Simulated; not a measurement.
The parent structure is ZnSiP2 in the chalcopyrite structure (space group I-42d, No. 122; a = 5.3064 Å, c = 10.3798 Å). Axes: x, y, z lie along a, b, c of the conventional cell.

Structures relaxed with DFT with LDA, PAW potentials and a 420 eV plane-wave cutoff, no SOC.

Base:

Simulated powder pattern, Co Kα, λ = 1.79026 Å (kinematic, ideal powder, no thermal factors, no anomalous dispersion; the 10 strongest lines at most, above 2 %, up to 2θ = 90°):

```json
[
 {"2θ (°)": "21.84", "I/Imax (%)": "15", "hkl": "(101)"},
 {"2θ (°)": "34.24", "I/Imax (%)": "100", "hkl": "(112)"},
 {"2θ (°)": "35.98", "I/Imax (%)": "6.6", "hkl": "(103)"},
 {"2θ (°)": "39.43", "I/Imax (%)": "3.7", "hkl": "(200)"},
 {"2θ (°)": "45.53", "I/Imax (%)": "7.2", "hkl": "(211)"},
 {"2θ (°)": "57.00", "I/Imax (%)": "21", "hkl": "(220)"},
 {"2θ (°)": "57.70", "I/Imax (%)": "40", "hkl": "(204)"},
 {"2θ (°)": "68.20", "I/Imax (%)": "26", "hkl": "(312)"},
 {"2θ (°)": "69.47", "I/Imax (%)": "12", "hkl": "(116)"},
 {"2θ (°)": "84.87", "I/Imax (%)": "6.8", "hkl": "(400)"}
]
```

After one change:

Simulated powder pattern, Co Kα, λ = 1.79026 Å (kinematic, ideal powder, no thermal factors, no anomalous dispersion; the 10 strongest lines at most, above 2 %, up to 2θ = 90°):

```json
[
 {"2θ (°)": "21.84", "I/Imax (%)": "15"},
 {"2θ (°)": "33.78", "I/Imax (%)": "100"},
 {"2θ (°)": "34.73", "I/Imax (%)": "100"},
 {"2θ (°)": "56.46", "I/Imax (%)": "22"},
 {"2θ (°)": "57.01", "I/Imax (%)": "42"},
 {"2θ (°)": "57.72", "I/Imax (%)": "40"},
 {"2θ (°)": "58.99", "I/Imax (%)": "19"},
 {"2θ (°)": "67.38", "I/Imax (%)": "14"},
 {"2θ (°)": "67.92", "I/Imax (%)": "15"},
 {"2θ (°)": "68.66", "I/Imax (%)": "13"}
]
```

Task: Name the change that was made.
A) tensor shear ε_xz = +0.80 %
B) tensor shear ε_xz = +1.60 %
C) tensor shear ε_xz = +2.00 %
D) tensor shear ε_xz = +1.20 %

Result: C, tensor shear ε_xz = +2.00 %. Its volume per atom is 18.26 Å³ against 18.27 Å³, and its space group is C2 (No. 5).

The cells carry an imposed strain or load. Whether these cells are dynamically stable was not tested.
